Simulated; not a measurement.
Start from Mg₂Sn (space group Fm-3m, No. 225; a = 6.7460 Å).

Calculations: PBEsol (PAW; 420 eV plane waves; no spin-orbit coupling).

Before the change:

| Property | Result |
|---|---|
| Band gap | zero |
| Shortest interatomic distance | 2.921 Å |
| Density | 3.62 g/cm³ |
| Gap character | absent |

Now apply this change: every Mg is replaced by Ca, then cell and atoms are relaxed.

Question: How does this affect the band gap, shortest interatomic distance, density and gap character?

Answer: The band gap changes from zero to 0.61 eV; the shortest interatomic distance increases by 0.314 Å, from 2.921 Å to 3.235 Å; the density drops by 0.45 g/cm³ (3.62 g/cm³ → 3.17 g/cm³); the gap character changes from absent to indirect, from a point on the Γ–K line (nearer K) to X.

Whether these cells are dynamically stable was not tested. For Ca2Sn in this form, whether it has been made was not checked.
